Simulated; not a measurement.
Habitual settings against a tight run: a (100) slab of Si2Ni (cut from a parent of space group no. 225; 12 atoms in the cell)

Self-consistent single point.

```
NiSi2
1.0
    3.81136     0.00000     0.00000
   -3.81136     3.81136     0.00000
    0.00000     0.00000    25.42600
Ni Si
4 8
Direct
  0.00000   0.00000   0.47352
  0.00000   0.50000   0.36760
  0.00000   0.00000   0.68536
  0.00000   0.50000   0.57944
  0.50000   0.50000   0.31464
  0.50000   0.00000   0.31464
  0.50000   0.00000   0.42056
  0.50000   0.50000   0.42056
  0.50000   0.50000   0.52648
  0.50000   0.00000   0.52648
  0.50000   0.00000   0.63240
  0.50000   0.50000   0.63240
```

Method: PBE, PAW files (plane waves).

Base settings: basis.ecutwfc = 420 eV; kpoints.mp_grid.grid = 12 12 1; hamiltonian.xc = pbe; hamiltonian.pseudopotentials = {kind: paw} (the program's default PAW files); scf.occupations.method = methfessel_paxton; scf.occupations.width = 0.05 eV; efield.axis = 3; efield.dipole_correction = true.

Tight run (finer mesh or higher cutoff; not a proven limit): basis.ecutwfc: 420 eV → 590 eV; kpoints.mp_grid.grid: 12 12 1 → 17 17 1; scf.convergence.dr2_threshold: default (1e-07 eV) → 1e-09 eV. It gave Fermi level (on the code's own zero) 2.99 eV; largest force (vector length) 1.561 eV/Å.

Quick runs, as changes from the base:
- A: the base itself
- B: basis.ecutwfc: 420 eV → 295 eV; kpoints.mp_grid.grid: 12 12 1 → 8 8 1; scf.occupations.method: methfessel_paxton → gaussian; scf.occupations.width: 0.05 eV → 0.5 eV; scf.convergence.dr2_threshold: default (1e-07 eV) → 0.0001 eV
- C: basis.ecutwfc: 420 eV → 250 eV; kpoints.mp_grid.grid: 12 12 1 → 3 3 1; hamiltonian.xc: pbe → lda [LDA (PW92)]
- D: basis.ecutwfc: 420 eV → 335 eV; kpoints.mp_grid.grid: 12 12 1 → 6 6 1; scf.occupations.method: methfessel_paxton → gaussian; scf.occupations.width: 0.05 eV → 0.5 eV; scf.convergence.dr2_threshold: default (1e-07 eV) → 0.0001 eV
- E: basis.ecutwfc: 420 eV → 250 eV; kpoints.mp_grid.grid: 12 12 1 → 6 6 1; scf.convergence.dr2_threshold: default (1e-07 eV) → 0.001 eV
- F: basis.ecutwfc: 420 eV → 295 eV; kpoints.mp_grid.grid: 12 12 1 → 4 4 1

Energies are extrapolated to zero smearing width, which holds to low order in the width alone.

Dashes: energy of C, another energy zero.

† marks runs with another functional, U, potentials or spin treatment: their distance from the tight run is not a convergence error alone.

The count of work is k-points × plane waves × bands × iterations; it is no time. 

The starting cell comes from a database of computed structures (which also holds hypothetical and non-ambient phases and stackings), without a prior relaxation at this level. The slab is cut from that crystal, and its faces are unrelaxed. Its lattice was rescaled in the plane by a random factor within 2.5 % of one. Spin polarisation is off. In the base run, forces exceed 1 eV/Å.

```tsv
run	energy less tight (meV/atom)	largest miss in a force vector (eV/Å)	count of work / tight
A	-0.3	0.028	0.31
B	158.5	0.167	0.064
C†	–	0.506	0.023
D	23.0	0.144	0.046
E	961.6	0.437	0.038
F	166.0	0.179	0.037
```

Among the runs at the tight run's level, the energy misses run from 0.3 to 961.6 meV/atom.

Keys are those of the program.
